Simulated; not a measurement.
```
CELL_PARAMETERS angstrom
      2.92849     0.00000     0.00000
     -1.46424     2.53614     0.00000
      0.00000     0.00000    43.57106
ATOMIC_POSITIONS crystal
  Au 0.00000 0.00000 0.00016
  Au 0.66667 0.33333 0.05578
  Au 0.33333 0.66667 0.11118
  Au 0.00000 0.00000 0.16659
  Au 0.66667 0.33333 0.22199
  Au 0.33333 0.66667 0.27761
  Au 0.66667 0.33333 0.33350
  Au 0.33333 0.66667 0.38912
  Au 0.00000 0.00000 0.44452
  Au 0.66667 0.33333 0.49993
  Au 0.33333 0.66667 0.55533
  Au 0.00000 0.00000 0.61095
  Au 0.33333 0.66667 0.66683
  Au 0.00000 0.00000 0.72245
  Au 0.66667 0.33333 0.77785
  Au 0.33333 0.66667 0.83326
  Au 0.00000 0.00000 0.88866
  Au 0.66667 0.33333 0.94428
```

Computed with PBE (plane waves to 420 eV, PAW). Spin–orbit coupling is left out. Its k-point mesh 27×27×3, Fermi–Dirac width 0.1 eV.

Q: Which polytype is this, and how does it compare with the cubic form?

A: Au 18R (hcccch), stacking ACBACBCBACBABACBAC, hexagonality 33 %, space group R-3m (a stacking that need not occur in nature); +2 meV/atom against 3C, layer spacing over a = 0.8266 (ideal 0.8165).
